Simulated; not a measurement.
A structure of (BaTiO3)4/(PbTiO3)4 cubic perovskite (001) superlattice on PbTiO3 (BaTiO3 and PbTiO3 held in this type, which need not be the stable form; untilted and non-polar, as the cell's symmetry holds it, where a distortion can lie lower) off equilibrium:

```xyz
40
Lattice="3.9665 0.0000 0.0000 0.0000 3.9665 0.0000 0.0000 0.0000 32.2078" Properties=species:S:1:pos:R:3 pbc="T T T"
Ba     0.0000     0.0000     0.0000
O      1.9833     1.9833     0.0000
Ti     1.9833     1.9833     2.0427
O      1.9833     0.0000     2.0427
O      0.0000     1.9833     2.0427
Ba     0.0000     0.0000     4.0854
O      1.9833     1.9833     4.0854
Ti     1.9833     1.9833     6.1281
O      1.9833     0.0000     6.1281
O      0.0000     1.9833     6.1281
Ba     0.0000     0.0000     8.1708
O      1.9833     1.9833     8.1708
Ti     1.9833     1.9833    10.2135
O      1.9833     0.0000    10.2135
O      0.0000     1.9833    10.2135
Ba     0.0000     0.0000    12.2563
O      1.9833     1.9833    12.2563
Ti     1.9833     1.9833    14.2990
O      1.9833     0.0000    14.2990
O      0.0000     1.9833    14.2990
Pb     0.0000     0.0000    16.2822
O      1.9833     1.9833    16.2822
Ti     1.9833     1.9833    18.2655
O      1.9833     0.0000    18.2655
O      0.0000     1.9833    18.2655
Pb     0.0000     0.0000    20.2488
O      1.9833     1.9833    20.2488
Ti     1.9833     1.9833    22.2320
O      1.9833     0.0000    22.2320
O      0.0000     1.9833    22.2320
Pb     0.0000     0.0000    24.2153
O      1.9833     1.9833    24.2153
Ti     1.9833     1.9833    26.1986
O      1.9833     0.0000    26.1986
O      0.0000     1.9833    26.1986
Pb     0.0000     0.0000    28.1818
O      1.9833     1.9833    28.1818
Ti     1.9833     1.9833    30.1651
O      1.9833     0.0000    30.1651
O      0.0000     1.9833    30.1651
```

Level of theory: PBE (plane waves to 420 eV, PAW). Spin–orbit coupling is left out; the runs are not spin-polarised. Its k-point mesh 6×6×1, Fermi–Dirac width 0.01 eV.

Q: What forces act on the atoms (eV/Å, in the order given), and what is the pressure?

A: 
```csv
atom,Fx,Fy,Fz
Ba1,0.000,0.000,-0.011
O2,0.000,0.000,0.068
Ti3,0.000,0.000,-0.011
O4,0.000,0.000,-0.003
O5,0.000,0.000,-0.003
Ba6,0.000,0.000,0.002
O7,0.000,0.000,0.004
Ti8,0.000,0.000,0.000
O9,0.000,0.000,0.000
O10,0.000,0.000,0.000
Ba11,0.000,0.000,-0.002
O12,0.000,0.000,-0.004
Ti13,0.000,0.000,0.011
O14,0.000,0.000,0.003
O15,0.000,0.000,0.003
Ba16,0.000,0.000,0.011
O17,0.000,0.000,-0.068
Ti18,0.000,0.000,0.034
O19,0.000,0.000,-0.032
O20,0.000,0.000,-0.032
Pb21,0.000,0.000,0.001
O22,0.000,0.000,-0.116
Ti23,0.000,0.000,0.030
O24,0.000,0.000,0.004
O25,0.000,0.000,0.004
Pb26,0.000,0.000,-0.004
O27,0.000,0.000,-0.008
Ti28,0.000,0.000,0.000
O29,0.000,0.000,0.000
O30,0.000,0.000,0.000
Pb31,0.000,0.000,0.004
O32,0.000,0.000,0.008
Ti33,0.000,0.000,-0.030
O34,0.000,0.000,-0.004
O35,0.000,0.000,-0.004
Pb36,0.000,0.000,-0.001
O37,0.000,0.000,0.116
Ti38,0.000,0.000,-0.034
O39,0.000,0.000,0.032
O40,0.000,0.000,0.032
```

Pressure: 0.95 GPa.
